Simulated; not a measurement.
Worked calculations on one periodic cell of amorphous alumina (Al32O48): Al32O48, 80 atoms, volume 917.4 Å³, made by a melt-quench on the CHGNet potential and relaxed with DFT. O atoms were pushed apart under 1.9 Å during the dynamics, to hinder bonds among them. It is a model cell: composition and starting density were chosen by hand, and all elements were melted together. The numbers are results of PBE, scalar-relativistic without spin-orbit coupling (plane waves to 420 eV, PAW), not measurements. Sampling: a 2×2×2 Γ-centred mesh; Fermi-Dirac width 0.02 eV; no spin polarisation. Its volume was relaxed, its shape was held as a cube, and it stands at a mean pressure of 0.1 GPa with stress components up to 1.0 GPa; the relaxation ran on the zone centre alone. Its density went from a set 3.04 to 2.95 g/cm³. The cell is small and was quenched far faster than a real film, so it is one sample of the glass.

Total energies at the same level (extrapolated to zero smearing): the glass cell -44543.586 eV at 0.1 GPa; corundum, relaxed, -5569.6090 eV for 10 atoms.

Problem. How much energy would crystallisation to that phase release at 0 K?

Solution. Per atom: -44543.586/80 − (-5569.6090/10) = -556.7948 − (-556.9609) = +0.1661 eV. A formula unit has 5 atoms, so this is 5 × 0.1661 = 0.831 eV, or 80 kJ/mol (1 eV = 96.485 kJ/mol). Read it as an upper bound for a slowly cooled glass; no measured value is set beside it.

Problem. Count formal charges (Al +3, O -2). What does the count lead one to expect at the Fermi level, and what does the calculation give?

Solution. 32 × (+3) + 48 × (-2) = 0. The charges balance, so the anion-derived valence states can be full and a gap can open. On this mesh the highest filled and lowest empty level lie 3.36 eV apart; localised defect or tail levels set that (at the zone centre the more localised edge state sits most on one O atom with neighbours Al 1.69 Å, Al 1.74 Å), and the nearest spread-out levels lie 4.1 eV apart.
